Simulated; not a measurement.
# Se, response to strain

The reference is Se (space group P3_121, No. 152; a = 4.535 Å, c = 5.041 Å; made of chains). Axes: x lies along a and z along c of the hexagonal cell.

Strains are applied to the cell and any free atomic positions relax; under biaxial strain the out-of-plane vector relaxes too; under stress the whole cell relaxes.

All numbers come from PBE (plane waves to 420 eV, PAW, no spin-orbit coupling).

Notes on the quantities. pressure: mean of the normal stresses, compression positive; energy relative to the base: free energy F.

| variant | band gap | pressure | energy relative to the base | width of the top valence band |
|---|---|---|---|---|
| base | 1.04 eV | 0.00 GPa | 0 meV/atom | 1.27 eV |
| biaxial strain +0.93 %, plane normal [001], relaxed out of plane | 1.09 eV | -0.05 GPa | – | ___ |
| biaxial strain +3.40 %, plane normal [001], relaxed out of plane | 1.22 eV | -0.13 GPa | – | 1.03 eV |
| isotropic strain −1.55 % | ___ | 0.70 GPa | +2.8 meV/atom | 1.45 eV |
| isotropic strain −0.33 % | 1.06 eV | 0.13 GPa | +0.1 meV/atom | 1.31 eV |
| isotropic strain +2.86 % | 0.89 eV | -1.01 GPa | ___ | 1.03 eV |
| isotropic strain +4.95 % | 0.76 eV | -1.53 GPa | +25 meV/atom | 0.91 eV |
| uniaxial stress, 0.5 GPa tension along z | 0.93 eV | – | +0.4 meV/atom | 1.33 eV |
| tensor shear ε_xy = −0.41 % | 1.28 eV | -0.01 GPa | 0.0 meV/atom | – |
| tensor shear ε_yz = −0.76 % | 1.02 eV | 0.00 GPa | +0.2 meV/atom | – |

### Question
Some entries are withheld; estimate them.

### Answer

- biaxial strain +0.93 %, plane normal [001], relaxed out of plane, width of the top valence band: 1.20 eV
- isotropic strain −1.55 %, band gap: 1.10 eV
- isotropic strain +2.86 %, energy relative to the base: +8.8 meV/atom

Stability under load was not tested beyond the relaxation. No dispersion term is included, though the crystal is made of layers, chains or molecules, so its spacings can come out too wide.

The program is an electronic-structure code.
